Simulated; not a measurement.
Ni on the 1x1 (100) surface of monoclinic HfO2 (cut with top plane 2 O), one in a 1x1 cell, started at the site 'top O'

Host crystal: monoclinic HfO2, with a band gap (PBE, scalar-relativistic without spin-orbit coupling).

All values below come from PBE (plane waves to 420 eV, PAW).

Set-up: 25 atoms, 9.3 Å thick at the start under the adsorbate (thin: gaps and levels are the slab's own); mesh 4x4x1; 0.01 eV smearing; dipole correction on; 12 atoms held, the rest relaxed; no symmetry held; spin-polarised, no spin-orbit, no U, no dispersion correction. The starting moment vanished. At the end it is bonded to 2 Hf + O. In PBE it is, or lies within 0.03 eV of, the lowest of the starts that converged.

```json
{
 "adsorption energy against an atom of fcc Ni, ferromagnetic": "2.64 eV",
 "gap_of_the_slab_on_its_k_mesh": "0.72 eV",
 "highest_filled_level_below_the_top_vacuum_level": "4.51 eV",
 "change_of_the_step_from_the_bottom_to_the_top_vacuum_level_against_the_clean_slab": "-1.12 eV",
 "energy_released_by_relaxation": "1.12 eV",
 "height of the binding atom over the mean of the host atoms within 0.3 Å of the top one": "0.886 Å",
 "magnetic_moment_of_the_cell": "0.00 μB",
 "nearest_host_atoms_of_the_binding_atom": "O at 1.78 Å, Hf at 2.81 Å, O at 2.92 Å",
 "largest_move_of_a_host_atom": "0.26 Å",
 "caution": "the clean host was not checked against rearrangement in a larger or rattled cell",
 "note": "in the relaxation the adsorbate left its starting site by 1.8 Å",
 "cost": "around 4 core-hours (rough)"
}
```

A negative adsorption energy means that the adsorbate is more stable on the surface than in its reference.
